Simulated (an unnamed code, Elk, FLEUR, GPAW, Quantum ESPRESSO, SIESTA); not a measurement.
Code comparison for SrCl2 (P1, 3 atoms in the cell)

Self-consistent single point.

```xyz
3
Lattice="0.0000 3.4900 3.4900 3.4900 0.0000 3.4900 3.4900 3.4900 0.0000" Properties=species:S:1:pos:R:3 pbc="T T T"
Sr    -0.0228    -0.0011    -0.0406
Cl     1.7643     1.7074     1.7397
Cl     5.2385     5.2737     5.2809
```

Shared settings, as the unnamed code writes them: kpoints.mp_grid.grid = 2 2 2; scf.occupations.method = fermi_dirac; scf.occupations.width = 0.0037 Ry. Potentials and cutoffs stand in the table.

```json
[
 {"code": "FLEUR", "model": "PBE, all-electron FLAPW (FLEUR), scalar-relativistic valence", "pressure (GPa)": "–", "largest force (eV/Å)": "0.256", "gap on the mesh (eV)": "5.348", "cutoff": "Kmax 4 1/bohr"},
 {"code": "SIESTA", "model": "GGA PBE, numerical atomic orbitals DZP, PseudoDojo PBE standard norm-conserving potentials (rewritten from UPF to PSML)", "pressure (GPa)": "2.38", "largest force (eV/Å)": "0.386", "gap on the mesh (eV)": "5.156", "cutoff": "grid 400 Ry"},
 {"code": "unnamed code", "model": "PBE, default PAW files", "pressure (GPa)": "1.27", "largest force (eV/Å)": "0.255", "gap on the mesh (eV)": "5.312", "cutoff": "default"},
 {"code": "Elk", "model": "PBE, all-electron FP-LAPW, Elk's shipped species files, APW+lo basis with extra local orbitals", "pressure (GPa)": "–", "largest force (eV/Å)": "–", "gap on the mesh (eV)": "5.278", "cutoff": "rgkmax 7.5"},
 {"code": "Quantum ESPRESSO", "model": "PBE, PseudoDojo standard norm-conserving (PBE) pseudopotentials", "pressure (GPa)": "1.25", "largest force (eV/Å)": "0.255", "gap on the mesh (eV)": "5.312", "cutoff": "70 Ry"},
 {"code": "GPAW", "model": "PBE, GPAW PAW datasets PBE (gpaw-data 1.0.1)", "pressure (GPa)": "1.27", "largest force (eV/Å)": "0.258", "gap on the mesh (eV)": "5.313", "cutoff": "550 eV"}
]
```

Size of the force on each atom (eV/Å): Sizes of forces hide their directions.

```
code                Sr1    Cl2    Cl3
----------------  -----  -----  -----
FLEUR             0.201  0.182  0.256
SIESTA            0.386  0.241  0.365
unnamed           0.200  0.181  0.255
Quantum ESPRESSO  0.200  0.181  0.255
GPAW              0.206  0.183  0.258
```

A dash marks a value that a program does not give, or that is left out as unsure.

Gaps are read on the mesh.

The spread over the programs that give each value: pressure within 1.13 GPa; largest force within 0.131 eV/Å; gap on the mesh within 0.192 eV.

SIESTA uses small atom-centred bases, whose incompleteness enters pressures, forces and empty levels differently from a plane-wave cutoff. FLEUR and Elk treat all electrons, but the usual bases taken here (sphere radii, linearisation, local orbitals, empty states) were not tested for convergence, so the values are no reference for the others. The unnamed code's pressure is given at a fixed set of plane waves, as the other plane-wave codes print theirs. In the pressure, SIESTA (by 1.11) lies more than 1 GPa from the median of the plane-wave programs. In the gap, SIESTA (by 0.156) lies more than 0.12 eV from the median of the plane-wave programs. In the force vectors, SIESTA (by 0.186) lies more than 0.08 eV/Å from the median of the plane-wave programs.

On the base mesh (4 4 4) the same programs gave: the unnamed code pressure 1.04 GPa, gap on the mesh 5.322 eV; Quantum ESPRESSO pressure 1.02 GPa, gap on the mesh 5.321 eV; GPAW pressure 1.05 GPa, gap on the mesh 5.323 eV; Elk gap on the mesh 5.290 eV; FLEUR gap on the mesh 5.358 eV; SIESTA pressure 2.14 GPa, gap on the mesh 5.162 eV.

The starting cell has typed, rounded lattice constants, without a prior relaxation at this level. Its atoms were displaced at random from the sites of space group no. 225.

Left out of this page: ABINIT (with a known weakness of the program); CP2K (on another mesh).

Keys are those of the unnamed code.
